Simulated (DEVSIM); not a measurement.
Structure: Ti/Ta2O5/p-InP capacitor, at 300 K.

```
layer (left to right)  material  thickness (nm)  Na (cm⁻³)
---------------------  --------  --------------  ---------
1                         Ta2O5            7.20          -
2                           InP            2600     5.9e16
```

Metal gate on the left, work function 4.33 eV. Fixed charge at the semiconductor interface -3.2e11 cm⁻² (in units of +e); no interface traps.

The device is made up for the run: typed textbook-type constants, with dimensions and the other settings drawn at random. Values at 300 K; Nc and Nv go as T^1.5, mobilities as T to minus their exponent, the gap by Varshni's rule with the affinity fixed.

```
parameter         Ta2O5       InP
----------------  -----  --------
gap (eV)            4.4     1.344
affinity (eV)       3.3      4.38
permittivity         24      12.5
Nc (cm⁻³)             -    5.7e17
Nv (cm⁻³)             -    1.1e19
Varshni α (eV/K)      -  0.000363
Varshni β (K)         -       162
```

Simulated with DEVSIM: 1D Poisson equation in equilibrium, Boltzmann statistics, complete ionisation; no quantum confinement or tunnelling. Metal contacts follow the ideal Schottky-Mott rule: no Fermi-level pinning, no interface dipoles.

The temperature was swept, all else fixed.

```
temperature (K)  minimum of the low-frequency capacitance (μF/cm²)  flat-band voltage (V)  threshold voltage (band bending 2φF) (V)
---------------  -------------------------------------------------  ---------------------  ----------------------------------------
250                                                         0.0690                  -1.29                                     -0.02
300                                                         0.0719                  -1.24                                     -0.04
350                                                         0.0743                  -1.20                                     -0.06
400                                                         0.0779                  -1.15                                     -0.08
450                                                         0.0833                  -1.10                                     -0.10
500                                                         0.0872                  -1.05                                     -0.12
```

From the first row to the last the minimum of the low-frequency capacitance goes from 0.0690 to 0.0872. From the first row to the last the flat-band voltage goes from -1.29 to -1.05.
